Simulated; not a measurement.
Step 11 of a relaxation of a melt-quenched model of amorphous Si56H7 on silicon (111). It is a model cell: composition and starting density were chosen by hand.

```
CELL_PARAMETERS angstrom
      7.73575     0.00000     0.00000
      0.00000    13.39871     0.00000
      0.00000     0.00000    24.13109
ATOMIC_POSITIONS crystal
  Si 0.22901 0.08363 0.01713
  Si 0.98456 0.33505 0.01220
  Si 0.24397 0.58277 0.01262
  Si 0.98581 0.82101 0.01770
  Si 0.75463 0.07830 0.02288
  Si 0.49136 0.32563 0.01345
  Si 0.72312 0.57717 0.01454
  Si 0.48436 0.83465 0.01127
  Si 0.99447 0.98836 0.05337
  Si 0.23224 0.25038 0.04694
  Si 0.98489 0.50138 0.04400
  Si 0.24195 0.74637 0.04905
  Si 0.48706 0.00029 0.04521
  Si 0.74144 0.24804 0.04905
  Si 0.48052 0.49153 0.04899
  Si 0.72484 0.74479 0.04668
  Si 0.98121 0.99211 0.15010
  Si 0.22202 0.24953 0.14496
  Si 0.97503 0.49950 0.14312
  Si 0.23113 0.74685 0.14727
  Si 0.47612 0.99989 0.14431
  Si 0.72730 0.24816 0.14697
  Si 0.47291 0.49405 0.14671
  Si 0.72046 0.74669 0.14514
  Si 0.97532 0.16192 0.17819
  Si 0.21964 0.41453 0.17891
  Si 0.97341 0.66487 0.17649
  Si 0.23366 0.91286 0.18096
  Si 0.47062 0.16637 0.17819
  Si 0.72638 0.41499 0.17861
  Si 0.47555 0.66030 0.18021
  Si 0.72085 0.91334 0.17860
  Si 0.96292 0.16255 0.27602
  Si 0.21277 0.41382 0.27691
  Si 0.96379 0.66313 0.27441
  Si 0.22181 0.91295 0.27865
  Si 0.45635 0.16587 0.27703
  Si 0.71625 0.41408 0.27691
  Si 0.46720 0.66052 0.27850
  Si 0.71070 0.91448 0.27673
  Si 0.20721 0.07944 0.31192
  Si 0.96371 0.32868 0.30838
  Si 0.20987 0.58001 0.30897
  Si 0.96406 0.83037 0.30472
  Si 0.70684 0.08329 0.30754
  Si 0.46294 0.33258 0.31059
  Si 0.71877 0.57925 0.31143
  Si 0.46723 0.82623 0.31174
  Si 0.18673 0.07850 0.41138
  Si 0.95461 0.32778 0.40602
  Si 0.19803 0.57981 0.40683
  Si 0.95503 0.82969 0.40129
  Si 0.68861 0.08398 0.40526
  Si 0.45118 0.33276 0.41012
  Si 0.71246 0.57901 0.41055
  Si 0.46080 0.82596 0.40997
  Si 0.92564 0.99198 0.43754
  Si 0.20154 0.24617 0.43975
  Si 0.95740 0.49043 0.44414
  Si 0.19982 0.74630 0.43827
  Si 0.44142 0.99493 0.43652
  Si 0.70229 0.25033 0.44248
  Si 0.45150 0.50348 0.43906
  Si 0.71789 0.74641 0.44179
  Si 0.49595 0.13663 0.75194
  Si 0.30289 0.55249 0.66753
  Si 0.27480 0.75094 0.87345
  Si 0.60803 0.88519 0.75503
  Si 0.03593 0.15830 0.75631
  Si 0.26438 0.22923 0.62852
  Si 0.83039 0.96557 0.79898
  Si 0.63601 0.56973 0.92033
  Si 0.56544 0.64333 0.68041
  Si 0.79084 0.69427 0.87322
  Si 0.48608 0.98546 0.53172
  Si 0.28741 0.24827 0.78839
  Si 0.38217 0.98603 0.78569
  Si 0.45570 0.38831 0.75395
  Si 0.10850 0.76882 0.78751
  Si 0.62494 0.14616 0.88596
  Si 0.49946 0.86051 0.91244
  Si 0.15724 0.10489 0.92203
  Si 0.72606 0.41721 0.87390
  Si 0.19029 0.60564 0.58031
  Si 0.18034 0.71427 0.69760
  Si 0.00657 0.78598 0.92156
  Si 0.87771 0.66909 0.67645
  Si 0.22832 0.26528 0.88406
  Si 0.80211 0.90553 0.89064
  Si 0.57676 0.41628 0.58406
  Si 0.83712 0.83093 0.63560
  Si 0.43450 0.54144 0.53468
  Si 0.32963 0.59362 0.91708
  Si 0.73367 0.46667 0.77563
  Si 0.00025 0.37309 0.91508
  Si 0.95828 0.41383 0.70801
  Si 0.59353 0.93460 0.66131
  Si 0.07306 0.94146 0.64833
  Si 0.27101 0.88147 0.57772
  Si 0.09937 0.97181 0.74838
  Si 0.55777 0.68871 0.57754
  Si 0.50394 0.12030 0.65561
  Si 0.11339 0.75412 0.53222
  Si 0.97436 0.42035 0.53648
  Si 0.94242 0.05619 0.58817
  Si 0.79306 0.95522 0.52590
  Si 0.85720 0.64748 0.78104
  Si 0.98942 0.24635 0.67403
  Si 0.74922 0.29625 0.53832
  Si 0.84919 0.06474 0.93162
  Si 0.80874 0.78029 0.53750
  Si 0.76568 0.18820 0.61586
  Si 0.94690 0.51562 0.62176
  Si 0.41112 0.79412 0.64884
  Si 0.39605 0.01934 0.88129
  Si 0.51327 0.30448 0.91489
  Si 0.20193 0.48373 0.75350
  Si 0.39869 0.37799 0.65814
  Si 0.57026 0.71543 0.77472
  Si 0.75820 0.13953 0.79849
  H  0.08134 0.10190 0.55249
  H  0.25436 0.23568 0.56627
  H  0.71823 0.48218 0.61390
  H  0.15797 0.54090 0.80596
  H  0.15706 0.38068 0.53391
  H  0.45644 0.08885 0.55486
  H  0.08995 0.47493 0.91521
```

The numbers are results of PBE, scalar-relativistic without spin-orbit coupling (plane waves to 420 eV, PAW), not measurements. Sampling: a 2×1×1 Γ-centred mesh; Fermi-Dirac width 0.05 eV; collinear spin, started from a total moment of 1 μB (at the end a net moment of 0.1 μB, with unpaired spins of both signs, a broken-symmetry state; no other order was tried).

List the forces that the calculation returns.


```tsv
atom	Fx	Fy	Fz
Si1	0.01	0.00	0.00
Si2	0.02	0.00	-0.01
Si3	-0.01	-0.01	0.00
Si4	0.00	-0.01	0.00
Si5	-0.01	0.00	0.00
Si6	0.01	0.00	0.00
Si7	0.00	0.00	0.00
Si8	-0.01	0.01	0.00
Si9	0.00	0.02	0.01
Si10	-0.02	-0.02	0.02
Si11	0.00	0.01	0.00
Si12	0.03	0.00	0.00
Si13	0.00	0.00	0.01
Si14	0.01	-0.01	0.02
Si15	0.01	0.01	0.01
Si16	-0.01	0.01	0.00
Si17	0.00	-0.02	0.03
Si18	0.02	0.01	0.02
Si19	0.00	0.01	0.01
Si20	-0.01	0.00	0.01
Si21	0.00	0.00	0.00
Si22	0.00	0.00	0.01
Si23	0.00	0.00	0.02
Si24	0.01	0.00	0.02
Si25	-0.01	0.00	-0.02
Si26	0.00	0.00	-0.01
Si27	0.00	0.00	-0.01
Si28	0.00	0.01	-0.01
Si29	0.00	-0.01	0.00
Si30	0.00	0.00	-0.01
Si31	0.00	0.00	-0.03
Si32	-0.01	0.01	-0.01
Si33	0.01	-0.01	0.00
Si34	0.01	0.00	0.00
Si35	0.00	0.02	0.00
Si36	-0.01	-0.01	-0.02
Si37	0.00	0.01	-0.02
Si38	-0.02	0.01	-0.02
Si39	0.00	0.00	-0.01
Si40	0.01	-0.01	-0.01
Si41	0.00	-0.01	0.00
Si42	-0.01	0.00	0.01
Si43	-0.01	0.00	0.00
Si44	0.01	0.01	0.00
Si45	-0.01	0.00	0.01
Si46	0.01	-0.02	0.01
Si47	0.01	0.00	0.00
Si48	-0.02	0.02	0.01
Si49	-0.03	0.01	-0.01
Si50	0.00	-0.02	0.00
Si51	0.02	0.02	0.01
Si52	-0.01	0.00	0.00
Si53	0.02	0.01	-0.01
Si54	0.00	0.01	0.01
Si55	0.01	0.00	-0.01
Si56	0.00	-0.02	-0.01
Si57	-0.01	-0.01	0.01
Si58	0.02	0.00	-0.01
Si59	-0.05	0.00	0.02
Si60	-0.01	0.01	0.00
Si61	0.01	0.01	0.00
Si62	-0.01	0.01	0.00
Si63	0.01	-0.02	0.01
Si64	-0.01	0.02	0.00
Si65	0.00	-0.02	0.01
Si66	-0.02	0.01	0.01
Si67	-0.04	0.02	0.00
Si68	-0.14	-0.07	-0.11
Si69	0.04	0.00	-0.01
Si70	-0.09	0.03	0.01
Si71	0.07	0.04	0.02
Si72	0.00	0.02	-0.02
Si73	0.04	-0.03	-0.13
Si74	-0.02	-0.04	-0.01
Si75	-0.06	0.03	0.03
Si76	-0.05	-0.01	-0.01
Si77	-0.05	0.01	0.01
Si78	0.02	-0.02	-0.03
Si79	0.00	-0.06	0.01
Si80	0.00	-0.01	-0.01
Si81	0.02	-0.01	0.00
Si82	0.01	-0.01	0.03
Si83	0.01	0.00	0.00
Si84	0.03	-0.01	-0.04
Si85	0.07	0.04	-0.05
Si86	-0.02	-0.01	-0.03
Si87	0.01	-0.07	0.02
Si88	0.01	0.01	0.01
Si89	0.04	0.06	0.01
Si90	-0.05	-0.09	-0.01
Si91	-0.02	0.10	0.06
Si92	0.00	0.10	-0.01
Si93	0.02	0.00	0.00
Si94	-0.02	-0.01	-0.03
Si95	-0.04	0.00	0.00
Si96	-0.02	-0.04	0.01
Si97	-0.04	-0.12	0.06
Si98	0.02	-0.01	-0.02
Si99	-0.05	0.09	0.10
Si100	0.00	0.09	-0.02
Si101	0.10	-0.14	0.24
Si102	0.03	-0.03	-0.03
Si103	0.01	0.02	0.08
Si104	0.10	0.06	-0.01
Si105	-0.01	-0.01	0.04
Si106	-0.02	-0.02	0.01
Si107	0.11	0.08	-0.02
Si108	0.05	0.01	-0.02
Si109	-0.02	0.02	-0.01
Si110	0.00	-0.01	-0.02
Si111	-0.12	-0.05	-0.05
Si112	0.00	0.00	0.03
Si113	-0.06	0.03	0.00
Si114	0.10	0.04	-0.28
Si115	-0.02	0.02	0.01
Si116	0.00	-0.02	-0.01
Si117	0.00	0.08	0.09
Si118	-0.01	-0.04	0.02
Si119	-0.02	-0.08	0.12
Si120	-0.04	-0.02	-0.01
H121	0.00	0.02	-0.01
H122	0.01	0.00	0.01
H123	0.04	0.04	0.02
H124	0.03	-0.05	-0.07
H125	-0.04	-0.04	0.00
H126	0.05	-0.01	-0.06
H127	0.03	0.01	0.00
```
(forces in eV/Å)
